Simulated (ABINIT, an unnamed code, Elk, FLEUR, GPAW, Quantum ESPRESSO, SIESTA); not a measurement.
## One structure in several programs: Br (Cmce, 4 atoms in the cell)

Self-consistent single point.

```yaml
crystal:
  lattice:
    - [2.25590, -3.35868, 0.00000]
    - [2.25590, 3.35868, 0.00000]
    - [0.00000, 0.00000, 8.78191]
  atoms:
    - { symbol: Br, position: [0.86100, 0.86100, 0.88900] }
    - { symbol: Br, position: [0.63900, 0.63900, 0.38900] }
    - { symbol: Br, position: [0.36100, 0.36100, 0.61100] }
    - { symbol: Br, position: [0.13900, 0.13900, 0.11100] }
```

Shared settings, as the unnamed code writes them: kpoints.mp_grid.grid = 2 2 1; scf.occupations.method = fermi_dirac; scf.occupations.width = 0.02 eV. Potentials and cutoffs stand in the table.

```
code                                                                                                                                model  pressure (GPa)  largest force (eV/Å)  gap on the mesh (eV)           cutoff
----------------  -----------------------------------------------------------------------------------------------------------------------  --------------  --------------------  --------------------  ---------------
unnamed                                                                                                                    PBE, PAW files            1.13                 0.627                 1.727          default
Elk                                        PBE, all-electron FP-LAPW, Elk's shipped species files, APW+lo basis with extra local orbitals               –                 0.508                     –       rgkmax 7.5
FLEUR                                                                        PBE, all-electron FLAPW (FLEUR), scalar-relativistic valence               –                 0.696                 1.725  Kmax 3.9 1/bohr
GPAW                                                                                         PBE, GPAW PAW datasets PBE (gpaw-data 1.0.1)            1.37                 0.763                 1.721           550 eV
Quantum ESPRESSO                                                          PBE, PseudoDojo standard norm-conserving (PBE) pseudopotentials            1.12                 0.642                 1.698            50 Ry
ABINIT                                                                                                        PBE, PAW (JTH v2.0 PBE PAW)            1.11                 0.639                 1.730            40 Ry
SIESTA            GGA PBE, numerical atomic orbitals DZP, PseudoDojo PBE standard norm-conserving potentials (rewritten from UPF to PSML)            0.98                 1.223                 1.643      grid 300 Ry
```

A dash marks a value that a program does not give, or that is left out as unsure.

No gap is tabulated for Elk: it is not read from that output, or partly filled or unconverged empty levels leave it unsure.

Gaps are read on the mesh.

The spread over the programs that give each value: pressure within 0.39 GPa; largest force within 0.715 eV/Å; gap on the mesh within 0.087 eV.

SIESTA uses small atom-centred bases, whose incompleteness enters pressures, forces and empty levels differently from a plane-wave cutoff. Elk and FLEUR treat all electrons, but the usual bases taken here (sphere radii, linearisation, local orbitals, empty states) were not tested for convergence, so the values are no reference for the others. The unnamed code's pressure is given at a fixed set of plane waves, as the other plane-wave codes print theirs. In the force vectors, Elk (by 0.133), GPAW (by 0.123) and SIESTA (by 0.583) lie more than 0.08 eV/Å from the median of the plane-wave programs.

On the base mesh (5 5 2) the same programs gave: the unnamed code pressure 1.24 GPa, gap on the mesh 1.727 eV; Quantum ESPRESSO pressure 1.23 GPa, gap on the mesh 1.698 eV; ABINIT pressure 1.21 GPa, gap on the mesh 1.730 eV; GPAW pressure 1.48 GPa, gap on the mesh 1.720 eV; FLEUR gap on the mesh 1.724 eV; SIESTA pressure 0.73 GPa, gap on the mesh 1.654 eV.

The starting cell has typed, rounded lattice constants, without a prior relaxation at this level. Its lattice was rescaled by a random factor within 2.5 % of one.

Left out of this page: CP2K (on another mesh).

Keys are those of the unnamed code.
